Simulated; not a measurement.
Input:

```
Li
1.0
    3.06598     0.00000     0.00000
   -1.53299     2.65522     0.00000
    0.00000     0.00000     9.91949
Li
4
Direct
  0.00000   0.00000   0.00000
  0.00000   0.00000   0.50000
  0.33333   0.66667   0.25000
  0.66667   0.33333   0.75000
```

These are PBEsol, DFPT electron-phonon coupling, linearised Boltzmann equation (plane waves, PAW, scalar-relativistic) values and carry that method's errors. How the cell was made: relaxed with this functional, without spin-orbit coupling.

What phonon-limited resistivity does this give at 300 K?

10.4 μΩ·cm.

And the electrons' mean free path at that temperature?

10.0 (x), 10.0 (y), 10.5 (z) nm, weighted by the current that each state carries. Wires not much wider than this gain resistivity from their walls.

A metal at this level (no band gap). Only scattering by harmonic phonons is included (no impurities, grain boundaries, electron-electron scattering or thermal expansion). Spin-orbit coupling is left out. The run warned that the eigensolver left some states short of its tolerance. Halving the electron mesh (32x32x8) moves the resistivity by up to 6 % at 300 K, the mean free path by up to 8 %. Smearing 0.20 eV; phonons on a 5x5x2 q mesh, which this run doesn't test.

Li (P6_3/mmc) is not the form stable at room temperature and pressure; it is a metastable, high-pressure, high- or low-temperature or hypothetical form.
